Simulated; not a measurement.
The reference is ZnS in the zinc blende structure (space group F-43m, No. 216; a = 5.443 Å).

Level of theory: PBE, PAW, 420 eV (no spin-orbit coupling), earlier PAW set.

For the base:

| Item | Result |
|---|---|
| Band gap | 2.01 eV |
| Hole mass | 0.18, 0.72, 0.72 mₑ (at Γ) |

Perturbation: every S is replaced by Te, then cell and atoms are relaxed.

Tabulated Pauling electronegativity and covalent radius: S 2.58, 1.05 Å; Te 2.10, 1.38 Å.

Question: Estimate the effect on the band gap and hole mass.

Answer: The band gap shrinks by 0.94 eV (2.01 eV → 1.07 eV); the hole mass (degenerate bands, along [100]) changes from 0.18, 0.72, 0.72 mₑ (at Γ) to 0.077, 0.48, 0.48 mₑ (at Γ).

With Te present, leaving out spin-orbit coupling can change the band edges. Masses are band curvatures over ±0.01 Å⁻¹ around the edge. Whether these cells are dynamically stable was not tested.
